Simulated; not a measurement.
Diamond (C) under load (space group R-3m once strained), PBE, rigid bands run with an electronic-structure code. Condition of this run: biaxial stress in (111) of 11 GPa (compression positive) (the target of the relaxation). Band gap 4.18 eV, N_c = 5.76e19 cm⁻³ and N_v = 2.77e19 cm⁻³ at 300 K, conductivity masses of 0.407 mₑ (electrons) and 0.490 mₑ (holes). Take k_BT = 0.02585 eV.

Problem. A film of it is 8 nm thick. Estimate the confinement energies in an infinite well.

Solution. ħ²π²/(2m t²) = 0.376 eV·nm²/(m/mₑ × t²) gives 14.4 meV for electrons and 12.0 meV for holes, so the gap would widen to about 4.21 eV. Finite barriers and nonparabolic bands lower this, and with several valleys or bands the heaviest mass along the normal sets the lowest level, not this average.

Problem. What built-in voltage has an abrupt junction with N_A = 1e17 and N_D = 1e18 cm⁻³, all dopants ionised?

Solution. V_bi = E_g/e − (k_BT/e) ln(N_c N_v/(N_A N_D)) = 4.18 − 0.02585 × 9.68 = 3.93 V, for the computed gap.

Problem. Find the intrinsic carrier density and the intrinsic Fermi level.

Solution. n_i = √(N_c N_v) exp(−E_g/2k_BT) = 3.99e19 × exp(−4.18/(2 × 0.02585)) = 3.1e-16 cm⁻³. The level lies (k_BT/2) ln(N_v/N_c) = -9 meV from mid-gap (positive towards the conduction band). Each 0.1 eV added to the gap lowers n_i by a factor of 6.9.

Rigid bands with the computed gap; masses take one relaxation time for all states. Spin-orbit coupling is left out. Geometry: cell and atoms relaxed with PBEsol.
